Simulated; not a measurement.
## What tensor shear ε_xy = +0.86 % does to C

Consider C in the diamond structure (space group Fd-3m, No. 227; a = 3.5716 Å). Axes: x, y, z lie along the cube axes.

One thing is altered: a pure shear with ε_xy = ε_yx = 0.0086, atoms relaxed at fixed cell.

Level of theory: PBE, no spin-orbit coupling. k-mesh 16×16×16 (Γ-centred); smearing 0.05 eV (Fermi–Dirac).

The volume per atom is still 5.69 Å³ and the space group becomes Imma (No. 74) (base: Fd-3m (No. 227)). The energy rises by 2.9 meV/atom and the band gap falls by 0.06 eV to 4.07 eV. The gap character comes out as indirect, Γ → Γ–X (75 % along) and the valence-band top at Γ (three highest levels, from the VBM) becomes 0.00, -0.03, -0.04 eV (base: 0.00, 0.00, 0.00 eV). The valley order (the lowest conduction-band minima on the path, energy above the VBM, named in the base's zone) changes from a point along ⟨100⟩, about 1.2 Å⁻¹ from Γ 4.13 eV to a point along [001], about 1.3 Å⁻¹ from Γ 4.07 eV; a point along [100], about 1.2 Å⁻¹ from Γ 4.13 eV; Γ 5.32 eV and the stress (xx, yy, zz, yz, xz, xy; compression positive) amounts to (0.20, 0.20, 0.02, 0.00, 0.00, -9.59) GPa.

Cost of the whole job for the changed cell (relaxation, final SCF and bands): very roughly 13 core-seconds.

The cells carry an imposed strain or load. No phonon test of stability was made. Labels are those of the standard path for the cell's own space group.
